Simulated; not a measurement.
GaAs (F-43m): ε∞ = 14.26, static ε₀ = 16.22, effective LO energy 34.7 meV, electron mass 0.0576 mₑ (band masses from r2SCAN with spin-orbit coupling, rigid bands in cell and atoms relaxed with r2SCAN; dielectric constants and zone-centre modes from PBEsol on its own relaxed cell).

**Question.** Work out the Fröhlich coupling α = (1/ε∞ − 1/ε₀) √(m Ry/ħω_LO) and what it means for transport at 300 K.

**Answer.** 1/ε∞ − 1/ε₀ = 0.00844 and √(m × 13.606 eV/ħω) = 4.75, so α = 0.0401; in weak coupling the polaron mass is about m(1 + α/6). By the iterated Boltzmann equation for weak coupling, the polar-phonon-limited mobility is 19700 cm²/(V·s) at 300 K (44000 at 200 K, 13400 at 400 K).

Model: isotropic Fröhlich coupling of one parabolic band to one effective longitudinal optical (LO) phonon, from the dielectric constants and phonon modes at the zone centre, chosen so that α equals the sum over the polar modes. Acoustic, nonpolar, intervalley and impurity scattering are left out, and they lower the mobility further; with several valleys or bands the averaged mass is a rough stand-in. Semilocal functionals tend to overestimate ε∞, which makes α low and the mobility high.
